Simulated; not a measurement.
Data:

```
Mg2Si
1.0
    0.00000     3.16984     3.16984
    3.16984     0.00000     3.16984
    3.16984     3.16984     0.00000
Si Mg
1 2
Direct
  0.00000   0.00000   0.00000
  0.25000   0.25000   0.25000
  0.75000   0.75000   0.75000
```

No spin polarisation.

0.446 holes added to each cell, a density of 7.0×10^21 cm⁻³, with a uniform compensating background at fixed cell and a 300 K Fermi–Dirac width.

The values are results of r2SCAN, no spin-orbit coupling, earlier PAW set, not measurements. k-mesh 16×16×16 (Γ-centred); smearing 0.0259 eV (Fermi–Dirac).

Question: Predict the Fermi level relative to the doped band's edge (positive inside the band; to 0.05 eV).

Answer: +0.65 eV.

Question: What is the computed gap character?

Answer: Indirect, Γ → X.

Charged cell with a jellium background: band edges are those of the host's band count, energies are not comparable with the neutral cell, and many-body gap narrowing is missing. No phonon test of stability was made. The cell was made from Mg2Si (space group Fm-3m, No. 225) by this change: holes 7.0×10^21 cm⁻³.
